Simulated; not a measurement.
```xyz
24
Lattice="7.5910 0.0000 0.0000 0.0000 7.1544 0.0000 0.0000 0.0000 13.8059" Properties=species:S:1:pos:R:3 pbc="T T T"
Cd    -0.0646     0.0736     0.0318
Se     0.0538     2.7498     0.0138
Cd     5.1253     3.6508     0.0318
Se     5.0068     6.3270     0.0138
Cd     3.7367     0.0744     2.2089
Se     3.8433     2.7552     2.2089
Cd     1.3239     3.6516     2.2089
Se     1.2173     6.3324     2.2089
Cd    -0.0646     0.0736     4.3861
Se     0.0538     2.7498     4.4041
Cd     5.1253     3.6508     4.3861
Se     5.0068     6.3270     4.4041
Mg     3.8729    -0.1237     6.6275
Te     3.8562     2.6603     6.7148
Mg     1.1877     3.4535     6.6275
Te     1.2044     6.2376     6.7148
Mg     0.0162    -0.0925     9.1119
Te     0.1077     2.6834     9.1119
Mg     5.0444     3.4847     9.1119
Te     4.9529     6.2606     9.1119
Mg     3.8729    -0.1237    11.5963
Te     3.8562     2.6603    11.5090
Mg     1.1877     3.4535    11.5963
Te     1.2044     6.2376    11.5090
```

All values below come from PBE (plane waves to 420 eV, PAW). Spin–orbit coupling is left out; with elements this heavy it can move edges by tenths of an eV. Its k-point mesh 3×4×2, Fermi–Dirac width 0.01 eV.

Q: This cell holds two materials in layers. Name them, and give its gap.

A: A (11-20) superlattice of 3 layers of CdSe and 3 of MgTe (both in the wurtzite type), in-plane lattice that of CdSe; the cell holds Cd6Se6Mg6Te6 (MgTe held in this type, which need not be the stable form).
* **PBE gap of the superlattice over the mesh and listed points off it**: 1.26 eV
